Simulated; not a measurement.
A 244-atom cell of F interstitial in alpha quartz, charge 0, off equilibrium (a step of a relaxation). Level of theory: PBE, PAW (plane waves to 420 eV). Γ-point k-points, spin-polarised from a moment of 1 μB. The relaxation began from the geometry relaxed at the charge before, with small random moves. Other starts of this defect can end lower.

```
244
Lattice="15.063 0.000 0.000 -7.532 13.045 0.000 0.000 0.000 16.529" Properties=species:S:1:pos:R:3 pbc="T T T"
Si    -1.149     2.110     1.842
Si     2.405     0.004     3.704
Si     1.318     2.430     0.112
O     -0.969     3.360     2.867
O      0.254     1.708     1.128
O      1.444     1.118     4.387
O      0.788     3.628     4.874
O      3.421     0.688     2.628
O      2.886     2.364     0.670
Si    -1.220     2.054     7.366
Si     2.403     0.012     9.191
Si     1.290     2.246     5.554
O     -1.080     3.218     8.496
O      0.220     1.744     6.671
O      1.444     1.141     9.863
O      0.807     3.679    10.327
O      3.374     0.682     8.069
O      2.735     2.522     6.244
Si    -1.273     2.044    12.718
Si     2.439    -0.007    14.704
Si     1.304     2.289    11.008
O     -1.297     3.324    13.731
O      0.221     1.801    12.126
O      1.601     1.088    15.560
O      0.790     3.089    15.187
O      3.334     0.706    13.551
O      2.729     2.568    11.740
Si    -3.681     6.410     1.818
Si    -0.094     4.397     3.748
Si    -1.125     6.467     0.000
O     -3.549     7.593     2.928
O     -2.250     6.097     1.116
O     -1.140     5.422     4.465
O     -1.695     7.998     4.817
O      0.972     5.243     2.865
O      0.284     6.790     0.730
Si    -3.748     6.454     7.367
Si    -0.133     4.348     9.178
Si    -1.225     6.627     5.555
O     -3.662     7.631     8.492
O     -2.278     6.201     6.722
O     -1.079     5.479     9.867
O     -1.738     8.018    10.314
O      0.812     5.013     8.032
O      0.235     6.898     6.221
Si    -3.717     6.401    12.832
Si    -0.180     4.215    14.497
Si    -1.216     6.642    10.997
O     -3.593     7.570    13.959
O     -2.268     6.141    12.139
O     -0.949     5.198    15.523
O     -1.558     7.782    15.674
O      0.741     5.051    13.456
O      0.223     6.959    11.689
Si    -6.185    10.799     1.817
Si    -2.615     8.695     3.671
Si    -3.625    10.915     0.011
O     -6.072    11.975     2.938
O     -4.730    10.539     1.141
O     -3.580     9.807     4.367
O     -4.214    12.337     4.841
O     -1.650     9.389     2.558
O     -2.210    11.260     0.732
Si    -6.227    10.770     7.357
Si    -2.674     8.721     9.185
Si    -3.719    10.948     5.520
O     -6.069    11.936     8.483
O     -4.801    10.467     6.636
O     -3.599     9.855     9.893
O     -4.205    12.391    10.354
O     -1.710     9.387     8.052
O     -2.284    11.236     6.224
Si    -6.242    10.809    12.869
Si    -2.563     8.596    14.687
Si    -3.723    11.000    11.043
O     -6.119    11.987    13.993
O     -4.798    10.532    12.173
O     -3.462     9.659    15.525
O     -4.091    12.237    15.712
O     -1.673     9.368    13.565
O     -2.289    11.251    11.767
Si     3.920     2.034     1.876
Si     7.431     0.028     3.685
Si     6.384     2.256     0.024
O      3.963     3.271     2.936
O      5.379     1.766     1.215
O      6.443     1.142     4.341
O      5.832     3.676     4.795
O      8.385     0.701     2.550
O      7.839     2.547     0.687
Si     3.834     2.069     7.356
Si     7.407    -0.001     9.181
Si     6.325     2.290     5.489
O      3.965     3.241     8.476
O      5.261     1.807     6.622
O      6.457     1.106     9.897
O      5.868     3.664    10.302
O      8.333     0.703     8.041
O      7.771     2.546     6.178
Si     3.818     2.092    12.853
Si     7.434    -0.021    14.709
Si     6.333     2.280    11.018
O      3.963     3.244    13.991
O      5.248     1.816    12.136
O      6.478     1.081    15.428
O      5.838     3.623    15.865
O      8.359     0.676    13.566
O      7.765     2.544    11.739
Si     1.374     6.476     1.893
Si     4.909     4.385     3.659
Si     3.847     6.621     0.024
O      1.452     7.788     2.851
O      2.839     6.212     1.235
O      3.946     5.486     4.366
O      3.283     8.009     4.808
O      5.860     5.078     2.537
O      5.313     6.915     0.665
Si     1.301     6.406     7.351
Si     4.916     4.357     9.178
Si     3.803     6.638     5.510
O      1.426     7.549     8.505
O      2.737     6.140     6.635
O      3.959     5.456     9.896
O      3.357     8.010    10.303
O      5.850     5.060     8.044
O      5.239     6.920     6.215
Si     1.280     6.441    12.815
Si     4.907     4.337    14.735
Si     3.823     6.626    11.020
O      1.424     7.564    13.986
O      2.725     6.162    12.129
O      3.924     5.410    15.464
O      3.320     7.969    15.817
O      5.853     5.058    13.626
O      5.248     6.885    11.758
Si    -1.147    10.770     1.867
Si     2.419     8.792     3.674
Si     1.345    10.957     0.009
O     -1.030    11.931     2.998
O      0.292    10.500     1.161
O      1.456     9.898     4.370
O      0.823    12.425     4.859
O      3.455     9.476     2.623
O      2.803    11.208     0.682
Si    -1.210    10.769     7.353
Si     2.390     8.676     9.173
Si     1.307    11.025     5.533
O     -1.084    11.930     8.487
O      0.229    10.507     6.640
O      1.455     9.806     9.875
O      0.831    12.352    10.303
O      3.310     9.329     7.997
O      2.745    11.276     6.245
Si    -1.195    10.756    12.865
Si     2.380     8.676    14.691
Si     1.311    10.967    11.007
O     -1.046    11.902    14.012
O      0.226    10.488    12.124
O      1.431     9.781    15.412
O      0.863    12.339    15.831
O      3.326     9.379    13.570
O      2.735    11.241    11.743
Si     8.885     2.082     1.849
Si    12.430     0.064     3.707
Si    11.386     2.281     0.010
O      8.980     3.249     2.980
O     10.333     1.817     1.162
O     11.451     1.148     4.414
O     10.861     3.701     4.836
O     13.414     0.793     2.643
O     12.834     2.543     0.697
Si     8.816     2.088     7.340
Si    12.382    -0.029     9.182
Si    11.342     2.316     5.540
O      8.888     3.273     8.452
O     10.280     1.844     6.679
O     11.329     1.043     9.811
O     10.796     3.624    10.274
O     13.324     0.679     8.060
O     12.795     2.563     6.229
Si     8.839     2.061    12.862
Si    12.433     0.005    14.678
Si    11.273     2.220    10.934
O      8.980     3.213    14.004
O     10.273     1.790    12.145
O     11.494     1.112    15.407
O     10.893     3.657    15.823
O     13.345     0.703    13.520
O     12.771     2.426    11.520
Si     6.366     6.447     1.817
Si     9.923     4.372     3.685
Si     8.873     6.625    -0.011
O      6.482     7.623     2.938
O      7.811     6.156     1.131
O      8.951     5.484     4.368
O      8.371     8.040     4.784
O     10.871     5.050     2.549
O     10.323     6.886     0.676
Si     6.317     6.452     7.344
Si     9.855     4.363     9.170
Si     8.835     6.654     5.497
O      6.433     7.612     8.483
O      7.756     6.200     6.629
O      8.908     5.463     9.898
O      8.319     8.014    10.339
O     10.815     5.074     8.064
O     10.280     6.909     6.196
Si     6.327     6.428    12.889
Si     9.935     4.335    14.691
Si     8.815     6.628    11.031
O      6.451     7.609    14.002
O      7.767     6.159    12.186
O      8.985     5.455    15.389
O      8.386     8.008    15.813
O     10.873     5.019    13.546
O     10.275     6.875    11.702
Si     3.880    10.835     1.845
Si     7.434     8.732     3.646
Si     6.377    11.009    -0.009
O      3.950    12.050     2.922
O      5.332    10.582     1.161
O      6.488     9.853     4.345
O      5.819    12.369     4.829
O      8.388     9.421     2.520
O      7.836    11.270     0.660
Si     3.819    10.723     7.334
Si     7.392     8.714     9.197
Si     6.327    10.981     5.507
O      3.974    11.833     8.508
O      5.244    10.452     6.602
O      6.451     9.846     9.892
O      5.800    12.390    10.354
O      8.351     9.394     8.073
O      7.753    11.256     6.241
Si     3.811    10.763    12.866
Si     7.418     8.708    14.705
Si     6.309    10.999    11.031
O      3.942    11.927    14.001
O      5.251    10.495    12.163
O      6.466     9.814    15.421
O      5.893    12.374    15.780
O      8.352     9.424    13.579
O      7.747    11.281    11.742
F      1.119     3.990     0.652
```

Which atoms (counted from 1) feel the largest forces, and how much energy is released by the end of this relaxation?


| atom | Fx | Fy | Fz | size (eV/Å) |
|---|---|---|---|---|
| O24 | 0.01 | -0.72 | 0.31 | 0.78 |
| Si3 | 0.61 | -0.15 | -0.21 | 0.66 |
| F244 | 0.03 | 0.43 | 0.43 | 0.61 |
| O25 | -0.10 | 0.42 | -0.23 | 0.49 |
| Si20 | 0.18 | -0.30 | -0.09 | 0.36 |
Relaxation lowers the energy by 0.13 eV.
